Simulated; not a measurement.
For CsCl-type TlI (high-temperature phase), LDA (PAW) gives:

```
Quantity              Result
-------------------  -------
lattice parameter a  4.064 Å
band gap             1.10 eV
```

Problem. What does r²SCAN+rVV10 (PAW) give for the same quantities?

Solution. 
- lattice constant a: 4.186 Å (goes up by 3.0 %)
- band gap: 1.89 eV (rises by 0.79 eV)

Changes are worked out from the printed values.

Unless a cell is named, each level is at its own relaxed cell (LDA 33.55, r²SCAN+rVV10 36.68 Å³/atom).

Levels without +SOC leave out spin–orbit coupling, which shifts energies and cells of such heavy elements.

Levels without +SOC have no spin–orbit coupling; where heavier elements are present it shifts gaps, mostly down, and can invert bands. Density-functional gaps are differences of (generalised) Kohn–Sham levels.

The program's density-functional and Hartree–Fock values are scalar-relativistic unless marked +SOC, with PAW data made under PBE.
